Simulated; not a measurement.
Start of a relaxation of Pt-slab on WS2 (a run towards one local minimum of the spacing) (WS2 trigonal-prismatic (1H); layers strained to one cell):

```xyz
25
Lattice="5.4722 0.0000 0.0000 -2.7361 4.7390 0.0000 0.0000 0.0000 30.8470" Properties=species:S:1:pos:R:3 pbc="T T T"
S     -0.9120     4.7390     9.0000
S      1.8241     3.1594     9.0000
S     -0.9120     1.5797     9.0000
W      0.9120     1.5797    10.5700
W      0.9120     4.7390    10.5700
W     -1.8241     3.1594    10.5700
S     -0.9120     4.7390    12.1400
S      1.8241     3.1594    12.1400
S     -0.9120     1.5797    12.1400
Pt     0.0000     0.0000    15.0400
Pt    -1.3680     2.3695    15.0400
Pt     2.7361     0.0000    15.0400
Pt     1.3680     2.3695    15.0400
Pt     0.0000     1.5797    17.3090
Pt    -1.3680     3.9492    17.3090
Pt     2.7361     1.5797    17.3090
Pt     1.3680     3.9492    17.3090
Pt     1.3680     0.7898    19.5780
Pt     0.0000     3.1594    19.5780
Pt     4.1041     0.7898    19.5780
Pt     2.7361     3.1594    19.5780
Pt     0.0000     0.0000    21.8470
Pt    -1.3680     2.3695    21.8470
Pt     2.7361     0.0000    21.8470
Pt     1.3680     2.3695    21.8470
```

Method: PBE+D3(BJ) (plane waves to 420 eV, PAW). No spin–orbit coupling. Its k-point mesh 9×9×1, Fermi–Dirac width 0.05 eV. A dipole correction is on.

Held fixed: the whole cell; x and y of atoms 18, 19, 20, 21, 22, 23, 24, 25 are held; free forces relaxed under 0.012 eV/Å.

Question: What does it relax into, and how much energy is released?

Answer: The energy falls by 0.454 eV, and the end has space group P3, which the start had and the run cannot lower; the largest move of an atom within the cell is 0.265 Å (Pt13).

```xyz
25
Lattice="5.4722 0.0000 0.0000 -2.7361 4.7390 0.0000 0.0000 0.0000 30.8470" Properties=species:S:1:pos:R:3 pbc="T T T"
S     -0.9066     4.7389     9.2345
S      1.8212     3.1548     9.2345
S     -0.9146     1.5844     9.2345
W      0.9095     1.5750    10.8100
W      0.9173     4.7391    10.8100
W     -1.8268     3.1639    10.8100
S     -0.8890     4.7381    12.3958
S      1.8118     3.1399    12.3958
S     -0.9227     1.6001    12.3958
Pt     0.0000     0.0000    14.8712
Pt    -1.3445     2.3273    14.7793
Pt     2.6877     0.0007    14.7793
Pt     1.3928     2.4111    14.7793
Pt     0.0111     1.5871    17.1563
Pt    -1.3672     3.9358    17.1563
Pt     2.7361     1.5797    17.1408
Pt     1.3560     3.9551    17.1563
Pt     1.3680     0.7898    19.4620
Pt     0.0000     3.1594    19.4664
Pt     4.1041     0.7898    19.4620
Pt     2.7361     3.1594    19.4620
Pt     0.0000     0.0000    21.8056
Pt    -1.3680     2.3695    21.8093
Pt     2.7361     0.0000    21.8093
Pt     1.3680     2.3695    21.8093
```
